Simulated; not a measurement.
A user runs the unnamed code on LaFeSb2 (P4/nmm, 8 atoms in the cell) and asks whether the run is sound. The aim is a self-consistent single point with DFT, LDA (PW92), plane waves, PAW files made with PBE.

Cell that was meant: a = 4.4061 Å, b = 4.4061 Å, c = 10.2375 Å, α = 90.00°, β = 90.00°, γ = 90.00°.

Part of the input:

Unnamed-code input:
```yaml
    - { symbol: Sb, position: [0.00000000, 0.50000000, 0.37262000] }
    - { symbol: Sb, position: [0.50000000, 0.00000000, 0.62738000] }
kpoints:
  mp_grid: { grid: [1, 1, 1] }
hamiltonian:
  xc: lda
  pseudopotentials: { paw: { folder: ./paw }, kind: paw }
```

Output (repeated stretches shortened):

```
WARN basis.ecutwfc = 420 eV, the default
WARN dft: RAYON_NUM_THREADS=1 ignored (pool sized by the plan → 1); use --threads N
   [... lines left out ...]
PAW frozen core: Sb, regenerated for the run's functional, and the local potential with it
Initial density: superposition of atomic densities (chi_scale 0.1, normalization cell, long waves kept (reshape's long-wave potential 0.11 eV rms))
Initial wavefunctions: pseudopotential atomic-orbital guess
Eigensolver: davidson
Functional: x = slater, c = lda
SCF iter   1: F=—  HF=-46346.063882 eV  |F-HF|=—  |Δ(HF+E_count)|=         —  Δρ=1.44e-1  dr2=1.00e2  ethr=3.10e-3  ⟨swp⟩=6.0  Hψ=259  notcnv=0
all-band conjugate gradients solve this SCF's bands
preconditioner: auto → Resta (q_TF=auto, 2.487 Å⁻¹)
SCF iter   2: F=—  HF=-46338.625546 eV  |F-HF|=—  |Δ(HF+E_count)|=    7.44e0  S|Δr|=    0.00e0  Δρ=9.75e-2  dr2=1.81e1  ethr=3.10e-3  ⟨swp⟩=4.0  Hψ=158  notcnv=0  defer=7
   [... lines left out ...]
SCF iter  21: F=—  HF=-46335.897264 eV  |F-HF|=—  |Δ(HF+E_count)|=   1.14e-7  S|Δr|=    0.00e0  Δρ=1.30e-5  dr2=3.83e-7  ethr=1.68e-9  ⟨swp⟩=1.0  Hψ=62  notcnv=0  defer=7
SCF iter  22: F=—  HF=-46335.897264 eV  |F-HF|=—  |Δ(HF+E_count)|=   5.41e-9  S|Δr|=    0.00e0  Δρ=9.15e-6  dr2=3.22e-7  ethr=3.36e-10  ⟨swp⟩=1.0  Hψ=62  notcnv=0  defer=7
SCF iter  23: F=-46335.897264 eV  HF=-46335.897264 eV  |F-HF|=2.04e-8  |Δ(HF+E_count)|=   1.24e-9  S|Δr|=    0.00e0  Δρ=2.30e-6  dr2=2.08e-8  ethr=8.77e-11  ⟨swp⟩=16.0  Hψ=372  notcnv=0
SCF 1 converged in 23 iterations: F = -46335.897264 eV  dr2 = 2.08e-8
Stability not checked (fill_not_monotonic)
Free energy (F): -46335.897264 eV
Internal energy: -46335.875666 eV  (E = F + TS)
E sigma→0 (E₀):  -46335.891865 eV
Entropy (-TS):   -0.021598 eV (-2.700 meV/atom)
Fermi energy:    12.522931 eV
--- Forces (eV/Å), atoms counted from 1 ---
  atom   1  La     0.00000000    -0.00000000     0.45463126
  atom   2  La     0.00000000    -0.00000000    -0.45463126
  atom   3  Fe     0.00000000     0.00000000     0.00000000
   [... lines left out ...]
  atom   8  Sb     0.00000000     0.00000000    -1.84582223
--- Stress (GPa, compression-positive) ---
       -4.638151       0.000000       0.000000
        0.000000      -4.638151       0.000000
        0.000000       0.000000      -7.483048
  P = ⅓ Tr σ = -5.5864 GPa (-55.864 kbar)
  The stress holds the Pulay correction. Without it, at fixed plane waves, as pw.x and ABINIT print it: P = -5.6176 GPa
```

Q: Is anything amiss in this input, and did it matter?

A: The run is not sound. The fault is a single k-point for a small metallic cell. One k-point cannot sample the Fermi surface of a small cell. To fix it, use a converged k-point mesh. The run converged in 23 iterations without an error; against the sound input the free energy rises by 591 meV/atom, the pressure goes from -7.00 to -5.59 GPa and the largest force goes from 0.523 to 1.846 eV/Å.

The sound input it was made from differs as follows (other fixes are possible):
```diff
-  mp_grid: { grid: [1, 1, 1] }
+  mp_grid: { grid: [7, 7, 3] }
```

With that input, the run converged in 11 iterations: free energy E − TS (on the zero of these files) -46340.6285 eV; Fermi level (on the code's own zero) 12.13 eV; pressure -7.00 GPa; largest force (vector length) 0.523 eV/Å (DFT, LDA (PW92), plane waves, PAW files made with PBE).

On the sound input: the starting cell comes from a database of computed structures (which also holds hypothetical and non-ambient phases and stackings), without a prior relaxation at this level. Its lattice was rescaled by a random factor within 2.5 % of one. Spin polarisation is off. With a pressure of about -7 GPa the cell is away from its equilibrium volume at this level. The unnamed code's pressure includes its estimate of the finite-basis (Pulay) stress.
